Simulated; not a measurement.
**A computed series for ZrS2: response to strain**

Take ZrS2 in the CdI2 type structure (space group P-3m1, No. 164; a = 3.6348 Å, c = 5.7197 Å; layered, stacked along the Cartesian z axis) as the base. Axes: x lies along a and z along c of the hexagonal cell.

Strains are applied to the cell and any free atomic positions relax; under biaxial strain the out-of-plane vector relaxes too.

All numbers come from Kohn–Sham DFT with the PBE-D3(BJ) functional, run with PAW and 420 eV plane waves, no SOC.

```csv
case,band gap,volume per atom,space group
base,0.66 eV,21.81 Å³,P-3m1 (No. 164)
"biaxial strain −0.84 %, plane normal [001], relaxed out of plane",[?],[?],P-3m1 (No. 164)
"biaxial strain +2.31 %, plane normal [001], relaxed out of plane",0.79 eV,22.61 Å³,P-3m1 (No. 164)
uniaxial strain ε_xx = −0.33 %,0.64 eV,21.74 Å³,C2/m (No. 12)
uniaxial strain ε_yy = −2.11 %,0.54 eV,21.35 Å³,C2/m (No. 12)
```

Task: Fill in the withheld entries from the trend.

Result: 
- biaxial strain −0.84 %, plane normal [001], relaxed out of plane, band gap: 0.61 eV
- biaxial strain −0.84 %, plane normal [001], relaxed out of plane, volume per atom: 21.52 Å³

Semilocal Kohn–Sham gaps tend to fall short of experiment. Stability against distortions was not tested.
